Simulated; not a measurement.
Start from V$_{2}$O$_{3}$ in the corundum structure (space group R-3c, No. 167; ferromagnetic).

```yaml
crystal:
  lattice:
    - [2.38729, 1.37830, 4.74281]
    - [-2.38729, 1.37830, 4.74281]
    - [0.00000, -2.75661, 4.74281]
  atoms:
    - { symbol: V, position: [0.16026, 0.16026, 0.16026] }
    - { symbol: V, position: [0.83974, 0.83974, 0.83974] }
    - { symbol: V, position: [0.33974, 0.33974, 0.33974] }
    - { symbol: V, position: [0.66026, 0.66026, 0.66026] }
    - { symbol: O, position: [0.57570, 0.25000, 0.92430] }
    - { symbol: O, position: [0.42430, 0.75000, 0.07570] }
    - { symbol: O, position: [0.75000, 0.07570, 0.42430] }
    - { symbol: O, position: [0.25000, 0.92430, 0.57570] }
    - { symbol: O, position: [0.07570, 0.42430, 0.75000] }
    - { symbol: O, position: [0.92430, 0.57570, 0.25000] }
```

Computed with DFT with PBEsol, PAW potentials and a 420 eV plane-wave cutoff, no SOC.

Base values:

```
Item                    Value
--------------  -------------
Magnetic state  ferromagnetic
Pressure              0.0 GPa
```

Now apply this change: every lattice vector is shortened by 0.20 %, atoms relaxed at fixed cell.

Task: Estimate the effect on the magnetic state and pressure.

Result: The magnetic state remains ferromagnetic; the pressure (mean of the normal stresses, compression positive) goes from zero to 1.6 GPa.

The magnetic state is the one reached from the starting moments; the real material's order can differ, and small cells can't hold many antiferromagnetic ones. The cells carry an imposed strain or load. No phonon test of stability was made. No Hubbard U is applied, and correlation can decide whether such a compound is a metal. The base started in C2/c and relaxed to R-3c at this level.
